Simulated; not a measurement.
**Response to strain in TiC**

Take TiC in the rock salt structure (space group Fm-3m, No. 225; a = 4.333 Å; relaxed with 0.1 eV smearing) as the base. Axes: x, y, z lie along the cube axes.

Strains are applied to the cell and any free atomic positions relax; under biaxial strain the out-of-plane vector relaxes too.

The values are results of PBE (PAW, no spin-orbit coupling), not measurements.

Notes on the quantities. energy relative to the base: free energy F.

| biaxial strain, plane normal [001], relaxed out of plane (%) | energy relative to the base (meV/atom) |
|---|---|
| -3 | 36.4 |
| -2.5 | 24.8 |
| -2 | 15.6 |
| -1.5 | ? |
| -1 | 3.8 |
| -0.5 | 0.9 |
| 0 | 0.0 |

### Question
Fit ΔE = Aε² + Bε³ (ε in %) to the rows shown and predict the withheld row.

### Answer
Least squares on the printed values gives A = 3.61 and B = -0.14 meV/atom (largest residual 0.0 meV/atom); this predicts 8.6 meV/atom, and the run gives 8.6 meV/atom, in agreement.

Stability against distortions was not tested. The final runs are not spin-polarised.
